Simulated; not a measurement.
Response to strain in WO3

Start from WO3 (space group P4/nmm, No. 129; a = 5.343 Å, c = 4.015 Å). Axes: x, y, z lie along a, b, c of the conventional cell.

Strains are applied to the cell and any free atomic positions relax.

Level of theory: PBE (PAW, spin-orbit coupling left out).

Candidates:
(a) uniaxial strain ε_zz = +1.31 %
(b) isotropic strain −2.67 %
(c) isotropic strain +1.72 %
(d) uniaxial strain ε_yy = −1.82 %

Notes on the quantities. energy relative to the base: free energy F.

Order them by energy relative to the base, lowest first.

(a) uniaxial strain ε_zz = +1.31 % (+0.9 meV/atom), (d) uniaxial strain ε_yy = −1.82 % (+4.9 meV/atom), (c) isotropic strain +1.72 % (+18 meV/atom), (b) isotropic strain −2.67 % (+51 meV/atom)

Stability against distortions was not tested.
